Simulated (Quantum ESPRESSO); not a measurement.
## Short convergence ladders for ZrC (I4mm, 2 atoms in the cell)

```
CELL_PARAMETERS angstrom
      0.00000     2.35705     2.35705
      2.35705     0.00000     2.35705
      2.35705     2.35705     0.00000
ATOMIC_POSITIONS crystal
  Zr 0.01061 0.01061 0.98939
  C  0.50000 0.50000 0.50000
```

Base method: PBE, PseudoDojo standard norm-conserving (PBE) pseudopotentials (plane waves; Quantum ESPRESSO).

Base settings: ecutwfc = 85 Ry; occupations = smearing; smearing = fd; degauss = 0.0073499 Ry; potentials = {Zr: Zr.upf, C: C.upf}; K_POINTS = automatic 8 8 8 0 0 0; conv_thr = 1e-10 Ry.

The count of work is k-points × plane waves × bands × iterations; it is no time. Core times come from one kind of shared machine, to one figure; runs under 30 s give none.

**The k-point mesh**

The second cell is the first with its lattice scaled by 0.98.

Only quantities that move along the ladder and can be compared are tabulated.

```tsv
K_POINTS	free energy less the last step's (meV/atom)	energy of the compressed cell less the first (meV/atom)	pressure (GPa)	largest difference of a force vector from the last step's (eV/Å)	count of work / last	core time / last (rough)
automatic 2 2 2 0 0 0	583.80	71.06	6.85	0.243	0.0092	–
automatic 4 4 4 0 0 0	21.33	29.79	-0.90	0.001	0.030	–
automatic 6 6 6 0 0 0	3.88	32.93	-0.34	0.033	0.064	–
automatic 8 8 8 0 0 0	1.23	32.48	-0.43	0.005	0.14	–
automatic 9 9 9 0 0 0	1.12	32.50	-0.42	0.001	0.17	–
automatic 11 11 11 0 0 0	0.42	32.69	-0.39	0.006	0.27	0.3
automatic 14 14 14 0 0 0	-0.03	32.55	-0.42	0.000	0.56	0.6
automatic 17 17 17 0 0 0	0.00	32.57	-0.41	0.000	1.0	1
```

Coarsest K_POINTS that holds the energy of the compressed cell less the first within 0.5 meV/atom of the last step, with all finer ones: automatic 6 6 6 0 0 0, at 0.064 of the last step's count of work; the step before is off by 2.8 meV/atom.

Coarsest K_POINTS that holds the pressure within 0.2 GPa of the last step, with all finer ones: automatic 6 6 6 0 0 0, at 0.064 of the last step's count of work; the step before is off by 0.49 GPa.

Coarsest K_POINTS that holds the forces within 0.02 eV/Å of the last step, with all finer ones: automatic 8 8 8 0 0 0, at 0.14 of the last step's count of work; the step before is off by 0.033 eV/Å.

The energy difference between the two cells stays within 1 meV/atom of the last step's from automatic 6 6 6 0 0 0 on, the total only from automatic 11 11 11 0 0 0 on: much of the error is common to both cells and cancels.

**The k-point mesh at a smearing width of 0.3 eV**

In this ladder: degauss = 0.02205 Ry.

Only quantities that move along the ladder and can be compared are tabulated.

```tsv
K_POINTS	free energy less the last step's (meV/atom)	pressure (GPa)	count of work / last
automatic 4 4 4 0 0 0	10.81	-0.28	0.015
automatic 5 5 5 0 0 0	7.08	-0.02	0.019
automatic 6 6 6 0 0 0	2.42	-0.10	0.037
automatic 9 9 9 0 0 0	0.27	-0.15	0.093
automatic 19 19 19 0 0 0	0.00	-0.16	0.59
automatic 23 23 23 0 0 0	0.00	-0.16	1.0
```

Coarsest K_POINTS that holds the free energy within 1 meV/atom of the last step, with all finer ones: automatic 9 9 9 0 0 0, at 0.093 of the last step's count of work; the step before is off by 2.4 meV/atom.

Coarsest K_POINTS that holds the pressure within 0.1 GPa of the last step, with all finer ones: automatic 6 6 6 0 0 0, at 0.037 of the last step's count of work; the step before is off by 0.13 GPa.

**The mesh under tetrahedron occupations**

In this ladder: occupations = tetrahedra_opt; smearing = default; degauss = default.

Only quantities that move along the ladder and can be compared are tabulated.

```csv
K_POINTS,free energy less the last step's (meV/atom),pressure (GPa),largest difference of a force vector from the last step's (eV/Å),count of work / last,core time / last (rough)
automatic 5 5 5 0 0 0,36.52,0.06,0.359,0.019,–
automatic 6 6 6 0 0 0,16.69,-0.24,0.173,0.030,–
automatic 8 8 8 0 0 0,6.00,-0.40,0.066,0.063,–
automatic 10 10 10 0 0 0,2.75,-0.40,0.034,0.11,0.1
automatic 12 12 12 0 0 0,1.29,-0.42,0.019,0.19,0.2
automatic 18 18 18 0 0 0,0.20,-0.43,0.003,0.47,0.5
automatic 23 23 23 0 0 0,0.00,-0.43,0.000,1.0,1
```

Coarsest K_POINTS that holds the free energy within 1 meV/atom of the last step, with all finer ones: automatic 18 18 18 0 0 0; the step before is off by 1.3 meV/atom.

Coarsest K_POINTS that holds the pressure within 0.05 GPa of the last step, with all finer ones: automatic 8 8 8 0 0 0, at 0.063 of the last step's count of work; the step before is off by 0.19 GPa.

Coarsest K_POINTS that holds the forces within 0.01 eV/Å of the last step, with all finer ones: automatic 18 18 18 0 0 0; the step before is off by 0.019 eV/Å.

On the base run: the starting cell has typed, rounded lattice constants, without a prior relaxation at this level. Its lattice was rescaled by up to half a per cent. One atom was moved a little off its site on purpose.
